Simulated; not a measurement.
We consider NbN (P-6m2, No. 187), described by r²SCAN (plane waves, PAW).

Run with plane-wave cutoff 560 eV, 24×24×20 k mesh (along the axes of the cell as run), Fermi–Dirac smearing 0.05 eV, no spin polarisation, scalar-relativistic PAW data made under PBE.

Cell (relaxed at this level):

```yaml
crystal:
  lattice:
    - [2.95309, 0.00000, 0.00000]
    - [-1.47655, 2.55745, 0.00000]
    - [0.00000, 0.00000, 2.87649]
  atoms:
    - { symbol: Nb, position: [0.66667, 0.33333, 0.50000] }
    - { symbol: N, position: [0.33333, 0.66667, 0.00000] }
```

**Question.** Estimate the bulk modulus B0 that the calculation returns.

**Answer.** 
* **bulk modulus B0**: 330 GPa

The run finds no gap.

Note: the bulk modulus is −V dP/dV from two relaxed cells at ±2 % in volume.
